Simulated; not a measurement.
**SnO2, response to strain**

Consider SnO₂ in the rutile structure (space group P4_2/mnm, No. 136; a = 4.722 Å, c = 3.190 Å). Axes: x, y, z lie along a, b, c of the conventional cell.

Strains are applied to the cell and any free atomic positions relax; under biaxial strain the out-of-plane vector relaxes too.

Calculations: LDA, PAW, 420 eV (no spin-orbit coupling).

Candidates:
(a) biaxial strain +0.60 %, plane normal [001], relaxed out of plane
(b) biaxial strain +1.20 %, plane normal [001], relaxed out of plane
(c) biaxial strain +3.00 %, plane normal [001], relaxed out of plane
(d) biaxial strain +2.40 %, plane normal [001], relaxed out of plane

Notes on the quantities. in-plane stress: mean in-plane stress (compression positive).

Q: Order them by in-plane stress, lowest first.

A: (c) biaxial strain +3.00 %, plane normal [001], relaxed out of plane (-8.5 GPa), (d) biaxial strain +2.40 %, plane normal [001], relaxed out of plane (-7.0 GPa), (b) biaxial strain +1.20 %, plane normal [001], relaxed out of plane (-3.6 GPa), (a) biaxial strain +0.60 %, plane normal [001], relaxed out of plane (-1.9 GPa)

No phonon test of stability was made.
